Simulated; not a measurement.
## Short convergence ladders for CdI2 (P3m1, 3 atoms in the cell)

```
CdI2
1.0
    2.13060    -3.69031     0.00000
    2.13060     3.69031     0.00000
    0.00000     0.00000     6.89430
Cd I
1 2
Direct
  0.00000   0.00000   0.00725
  0.33333   0.66667   0.24900
  0.66667   0.33333   0.75100
```

Base method: PBE (plane waves, PAW).

Base settings: basis.ecutwfc = 30.9 Ry; kpoints.mp_grid.grid = 7 7 4; hamiltonian.xc = pbe; hamiltonian.pseudopotentials = {kind: paw} (the program's default PAW files); scf.occupations.method = fermi_dirac; scf.occupations.width = 0.0007 Ry.

The count of work is k-points × plane waves × bands × iterations; it is no time. 

**The cutoff for other potential files**

Level: DFT, PBE, plane waves, harder PAW files (source: dft).

In this ladder: hamiltonian.pseudopotentials = {kind: paw, source: dft}.

The second cell is the first with its lattice scaled by 0.98.

The mesh stays at the base's, so the ladder's end is converged at best in this setting alone.

The first pressure column holds the program's estimate of the finite-basis (Pulay) stress, which hides part of the cutoff error; the other is without it.

Only quantities that move along the ladder and can be compared are tabulated.

```tsv
basis.ecutwfc	free energy less the last step's (meV/atom)	energy of the compressed cell less the first (meV/atom)	pressure (GPa)	pressure without the Pulay estimate (GPa)	largest difference of a force vector from the last step's (eV/Å)	count of work / last
17.3 Ry	18706.70	139.85	0.41	-386.08	0.027	0.11
20.9 Ry	4265.29	8.83	1.09	-110.94	0.047	0.14
26.8 Ry	280.78	33.69	1.35	-9.91	0.007	0.21
32.3 Ry	11.10	34.56	1.42	0.69	0.000	0.28
38.2 Ry	0.37	34.51	1.43	1.42	0.000	0.35
45.9 Ry	0.19	34.52	1.43	1.42	0.000	0.46
57.3 Ry	0.09	34.52	1.43	1.42	0.000	0.65
76.4 Ry	0.00	34.52	1.43	1.42	0.000	1.0
```

Coarsest basis.ecutwfc that holds the free energy within 1 meV/atom of the last step, with all finer ones: 38.2 Ry, at 0.35 of the last step's count of work; the step before is off by 11 meV/atom.

Coarsest basis.ecutwfc that holds the forces within 0.02 eV/Å of the last step, with all finer ones: 26.8 Ry, at 0.21 of the last step's count of work; the step before is off by 0.047 eV/Å.

Coarsest basis.ecutwfc that holds the energy of the compressed cell less the first within 0.5 meV/atom of the last step, with all finer ones: 32.3 Ry, at 0.28 of the last step's count of work; the step before is off by 0.83 meV/atom.

The energy difference between the two cells stays within 1 meV/atom of the last step's from 26.8 Ry on, the total only from 38.2 Ry on: much of the error is common to both cells and cancels.

At the lowest cutoff the pressure without the Pulay estimate lies 388 GPa under the last step's, the usual sign of Pulay stress in an incomplete plane-wave basis.

**The density cutoff**

The mesh stays at the base's, so the ladder's end is converged at best in this setting alone.

Only quantities that move along the ladder and can be compared are tabulated.

| basis.ecutrho_ratio | free energy less the last step's (meV/atom) |
|---|---|
| 2 | -1.12 |
| 3 | -0.04 |
| 4 | -0.01 |
| 5 | 0.00 |
| 6 | 0.00 |
| 8 | 0.00 |
| 10 | 0.00 |
| 12 | 0.00 |
| 16 | 0.00 |

Coarsest basis.ecutrho_ratio that holds the free energy within 1 meV/atom of the last step, with all finer ones: 3; the step before is off by 1.1 meV/atom.

On the base run: the starting cell has typed, rounded lattice constants, without a prior relaxation at this level. Its lattice was rescaled by up to half a per cent. One atom was moved a little off its site on purpose.

Keys are those of the program.
